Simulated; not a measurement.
Take RbCaH₃ in the cubic perovskite structure (space group Pm-3m, No. 221; a = 4.472 Å) as the base. Axes: x, y, z lie along the cube axes.

The values are results of PBEsol, no spin-orbit coupling, not measurements.

A first run, uniaxial strain ε_xx = +2.11 %, gives secant values C11 ≈ 52 GPa and C12 ≈ 10 GPa from its stress. A second run applies biaxial strain +0.88 %, plane normal [001], relaxed out of plane.

### Question
What does linear elasticity predict for −ε⊥/ε∥ in the second run, and what does the run give?

### Answer
Linear elasticity: 2 C12/C11 = 0.38. The run gives 0.38; any difference comes from nonlinear terms at these strains and numerical noise.

Whether these cells are dynamically stable was not tested. Many cubic perovskites are stable only at high temperature; tilts and polar distortions were not tested.
